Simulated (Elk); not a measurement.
Band structure of Na (P6_3/mmc, 4 atoms in the cell).

```
Na
1.0
    4.61321     0.00000     0.00000
   -2.30660     3.99516     0.00000
    0.00000     0.00000     8.66013
Na
4
Cartesian
  2.30661   1.33172   6.49510
  0.00000   2.66344   2.16503
  0.00000   0.00000   0.00000
  0.00000   0.00000   4.33007
```

Computed with PBE, all-electron FP-LAPW, Elk's shipped species files, default APW+lo basis in Elk 10.2.4.

Settings: xctype = 20; swidth = 0.00367493 Ha; ngridk = 6 6 3; maxscl = 100.

The starting cell comes from a database of computed structures (which also holds hypothetical and non-ambient phases and stackings), without a prior relaxation at this level. Values depend on the basis (sphere radii, cutoffs, local orbitals), which need not be converged.

Levels in eV from the Fermi level, bands 15 to 22:
```csv
point,15,16,17,18,19,20,21,22
Γ,-25.14,-25.14,-3.16,-1.13,-1.12,4.46,4.51,5.57
M,-25.14,-25.14,-0.85,-0.70,0.93,1.06,1.34,1.46
K,-25.15,-25.14,-0.13,0.07,0.07,1.45,1.79,1.79
A,-25.15,-25.15,-2.64,-2.64,1.32,1.32,5.99,5.99
L,-25.15,-25.15,-0.36,-0.36,-0.21,-0.21,3.34,3.34
H,-25.14,-25.14,0.36,0.36,0.54,0.54,0.57,0.57
```

Bands cross the Fermi level along this path, so the cell is metallic at this level.
